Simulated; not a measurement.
```xyz
2
Lattice="3.2000 0.0000 0.0000 0.0000 3.2000 0.0000 1.6000 -1.6000 2.2340" Properties=species:S:1:pos:R:3 pbc="T T T"
N      1.6000     0.0000     1.1170
Ga     0.0000     0.0000     0.0000
```

No spin polarisation.

All numbers come from PBEsol/PAW, no spin-orbit coupling. Settings: 13×13×13 k-points, 0.05 eV Fermi–Dirac smearing.

Q: Predict the valence-band top at Γ (three highest levels, from the VBM).

A: 0.00, -0.06, -0.06 eV.

Q: What is the computed band gap?

A: 1.63 eV.

The cells carry an imposed strain or load. No phonon test of stability was made. The cell was made from GaN in the zinc blende structure (space group F-43m, No. 216) by this change: biaxial strain +0.61 %, plane normal [001], relaxed out of plane. This is not the structure that GaN has at room temperature and ambient pressure.
